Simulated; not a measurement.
Surface energy of the (11-22) surface of hcp Tl in its 1x1 cell, outermost plane spacing 1.51 Å in the ideal cut, worked from total energies, which count from the potentials' own zero.

All values below come from r2SCAN, at the PBE geometry (plane waves to 500 eV, PAW).

Set-up: 16 atoms, 10.6 Å thick at the start; mesh 6x6x1; 0.1 eV smearing; dipole correction on; single point; on the structure that PBE left under its start's symmetry; no spin, no spin-orbit, no U.

```
quantity                                               value
-------------------------------------------  ---------------
slab, Tl16                                   -183335.4162 eV
bulk cell, Tl2, on the slab's in-plane mesh   -22917.1608 eV
area of one face                                   41.551 Å²
```

Problem. What surface energy follows, as the mean over the slab's two faces?

Solution. the slab holds N = 8 bulk cells, so E(slab) − N·E(bulk) = 1.871 eV. Divided by 2A = 83.10 Å² this is 22.5 meV/Å², and with 1 eV/Å² = 16.02 J/m², γ = 0.36 J/m².
